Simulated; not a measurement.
Converging the k-point mesh at a smearing width of 0.05 eV: InSb (R3m, 2 atoms in the cell)

```yaml
crystal:
  lattice:
    - [0.00000, 3.23028, 3.23028]
    - [3.23028, 0.00000, 3.23028]
    - [3.23028, 3.23028, 0.00000]
  atoms:
    - { symbol: In, position: [0.00447, 0.00447, 0.00447] }
    - { symbol: Sb, position: [0.25000, 0.25000, 0.25000] }
```

Level of theory: LDA (PW92), default PAW files made with PBE (plane waves).

Base settings: basis.ecutwfc = 420 eV; kpoints.mp_grid.grid = 7 7 7; hamiltonian.xc = lda; hamiltonian.pseudopotentials = {kind: paw} (the program's default PAW files); scf.occupations.method = fermi_dirac; scf.occupations.width = 0.01 eV.

In this ladder: scf.occupations.width = 0.05 eV.

The second cell is the first with its lattice scaled by 0.98.

Only quantities that move along the ladder and can be compared are tabulated.

The count of work is k-points × plane waves × bands × iterations; it is no time. 

The starting cell has typed, rounded lattice constants, without a prior relaxation at this level. Its lattice was rescaled by up to half a per cent. One atom was moved a little off its site on purpose. The program's pressure includes its estimate of the finite-basis (Pulay) stress. The run gives no clean gap (levels at the Fermi energy touch, overlap or are partly filled at this smearing), which alone does not show that the compound is a metal.

Steps (kpoints.mp_grid.grid): 3 3 3; 4 4 4; 5 5 5; 6 6 6; 7 7 7; 8 8 8; 10 10 10; 14 14 14; 17 17 17; 21 21 21.

### Question
What is the coarsest kpoints.mp_grid.grid that holds the free energy within 5 meV/atom of the last step, with all finer ones?

### Answer
8 8 8, at 0.073 of the last step's count of work; the step before is off by 5.5 meV/atom.

### Question
What is the coarsest kpoints.mp_grid.grid that holds the forces within 0.02 eV/Å of the last step, with all finer ones?

### Answer
5 5 5, at 0.021 of the last step's count of work; the step before is off by 0.025 eV/Å.

### Question
What is the coarsest kpoints.mp_grid.grid that holds the pressure within 1 GPa of the last step, with all finer ones?

### Answer
4 4 4, at 0.015 of the last step's count of work; the step before is off by 1.6 GPa.

| kpoints.mp_grid.grid | free energy less the last step's (meV/atom) | energy of the compressed cell less the first (meV/atom) | pressure (GPa) | largest difference of a force vector from the last step's (eV/Å) | count of work / last |
|---|---|---|---|---|---|
| 3 3 3 | 246.49 | 37.82 | 1.44 | 0.061 | 0.0067 |
| 4 4 4 | 78.35 | 23.20 | 0.33 | 0.025 | 0.015 |
| 5 5 5 | 29.14 | 18.79 | 0.00 | 0.012 | 0.021 |
| 6 6 6 | 12.17 | 17.30 | -0.12 | 0.007 | 0.036 |
| 7 7 7 | 5.55 | 16.74 | -0.16 | 0.004 | 0.049 |
| 8 8 8 | 2.71 | 16.51 | -0.18 | 0.002 | 0.073 |
| 10 10 10 | 0.74 | 16.36 | -0.19 | 0.001 | 0.13 |
| 14 14 14 | 0.07 | 16.30 | -0.19 | 0.000 | 0.32 |
| 17 17 17 | 0.01 | 16.28 | -0.19 | 0.000 | 0.55 |
| 21 21 21 | 0.00 | 16.27 | -0.19 | 0.000 | 1.0 |

The energy difference between the two cells stays within 1 meV/atom of the last step's from 7 7 7 on, the total only from 10 10 10 on: much of the error is common to both cells and cancels.

Keys are those of the program.
